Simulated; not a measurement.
A run: TlBiS2 with a change (uniaxial stress, 8 GPa compression along x); DFT with PBEsol, PAW potentials and a 420 eV plane-wave cutoff, scalar-relativistic without spin-orbit coupling.

Input:

Input:
```yaml
crystal:
  lattice:
    - [2.0423490368, 1.1791507662, 7.2345294862]
    - [-2.0423490368, 1.1791507662, 7.2345294862]
    - [0, -2.3583015323, 7.2345294862]
  atoms:
    - { symbol: Tl, position: [0.5, 0.5, 0.5] }
    - { symbol: Bi, position: [0, 0, 0] }
    - { symbol: S, position: [0.2612728187, 0.2612728187, 0.2612728187] }
    - { symbol: S, position: [0.7387271813, 0.7387271813, 0.7387271813] }
basis: { ecutwfc: 420, ecutrho_ratio: 4, xc_grid: 2, fft_grid_basis: typed }
kpoints: { mp_grid: { grid: [9, 9, 9] } }
hamiltonian:
  xc: pbesol
  dispersion: none
  pseudopotentials: { kind: paw }
scf: { occupations: { method: fermi_dirac, width: 0.05 } }
relax: { f_tol: 0.005, max_steps: 50, cell: { stress_tol: 0.01, sigma_target: [8, 0, 0, 0, 0, 0] } }
output: { forces: true, stress: true }
checkpoint: { write: state.ck, write_every: 1000 }
```

Output (explanatory and most iteration lines left out):

```
Relaxation: its limit of steps is 50 (relax.max_steps)
Pseudopotential: Tl, paw, valence charge 13
Pseudopotential: Bi, paw, valence charge 15
Pseudopotential: S, paw, valence charge 6
Crystal: 4 atoms, lattice volume = 104.535 Å³
Basis set: ecut = 420 eV, 2029 PW (Γ), exchange–correlation on 108×108×108 points (8 copies of the dense FFT grid, shifted against one another)
Bands: 24, of which v1, the nominal top of the filled ones, is band 20 counted from 1 (19 counted from 0)
Symmetry: 4 space group operations
k-points: 205 of 729
Functional: x = pbesol(κ = 0.804, μ = 0.12345679012345678), c = pbesol(β = 0.046)
SCF iter   1: F=—  HF=-25309.182080 eV  |F-HF|=—  |Δ(HF+E_count)|=         —  Δρ=4.72e-3  dr2=4.36e-2  ethr=1.77e-3  ⟨swp⟩=6.4  Hψ=24095  notcnv=0
SCF iter   2: F=—  HF=-25309.170301 eV  |F-HF|=—  |Δ(HF+E_count)|=   1.18e-2  Δρ=2.00e-3  dr2=7.74e-3  ethr=1.09e-4  ⟨swp⟩=1.7  Hψ=7285  notcnv=0
SCF 1 converged in 6 iterations: F = -25309.168198 eV  dr2 = 9.04e-8
relax step   1: F+E_penalty+E_count = -25309.16819844 eV  Δ(F+E_penalty+E_count) = +0.000e0 eV  max|allowed force component| = 8.530e-4 eV/Å  Δτ_max = 0.0000 Å  P = +0.003 GPa  Ω = 104.535 Å³  (6 SCF iters, dr2 threshold 1.00e-7 eV, accepted)
[... steps on the carried basis left out ...]
relax step  10: F+E_penalty+E_count = -25308.85215433 eV  Δ(F+E_penalty+E_count) = +1.080e-7 eV  max|allowed force component| = 1.274e-4 eV/Å  Δτ_max = 0.0000 Å  P = +2.665 GPa  Ω = 98.627 Å³  stress off target by 1.54e-3 GPa  SCF on the basis re-selected at this cell (its energy is not comparable with the rows above)  (6 SCF iters)
SCF converged after 6 iterations
Free energy (F): -25308.852154 eV
Internal energy: -25308.848728 eV  (E = F + TS)
E sigma→0 (E₀):  -25308.850441 eV
Entropy (-TS):   -0.003426 eV (-0.856 meV/atom)
Fermi energy:    8.967770 eV
--- Forces (eV/Å), atoms counted from 1 ---
  atom   1  Tl     0.00000000    -0.00000000     0.00000000
  atom   2  Bi     0.00000000    -0.00000000     0.00000000
  atom   3  S      0.00000000     0.00008313     0.00012739
  atom   4  S      0.00000000    -0.00008313    -0.00012739
--- Stress (GPa, compression-positive) ---
        7.998845       0.000000      -0.000000
        0.000000      -0.001196       0.000329
       -0.000000       0.000329      -0.001222
  P = ⅓ Tr σ = 2.6655 GPa (26.655 kbar)
--- Relaxed structure (8 steps of the walk, 8 accepted, 2 SCFs on fresh bases) ---
  cell:  # Å, volume = 98.6274 Å³
    - [1.793212371634366, 1.5091970009096816, 7.632957681485278]
    - [-1.793212371634366, 1.5091970009096816, 7.632957681485278]
    - [-2.4120251584189123e-32, -2.1224982815793934, 7.486936281361997]
  atoms:
    - { symbol: Tl, position: [0.49999999999999994, 0.49999999999999994, 0.5] }
    - { symbol: Bi, position: [-5.7848760895523305e-33, 7.13423444875784e-33, -1.7753000762009643e-33] }
    - { symbol: S, position: [0.2606797144126125, 0.2606797144126125, 0.2597208527087195] }
    - { symbol: S, position: [0.7393202855873877, 0.7393202855873877, 0.7402791472912807] }
```

The mesh was chosen for an insulator and is coarse for the gapless case. Load acts through the strain it causes; cell and atoms are relaxed under it. sigma_target is in GPa, compression positive, in the order xx, yy, zz, yz, xz, xy. Beyond what the load breaks, stability against distortions was not tested. All final runs are without spin polarisation. The cell was made from TlBiS2 (space group R-3m, No. 166) by this change: uniaxial stress, 8 GPa compression along x.
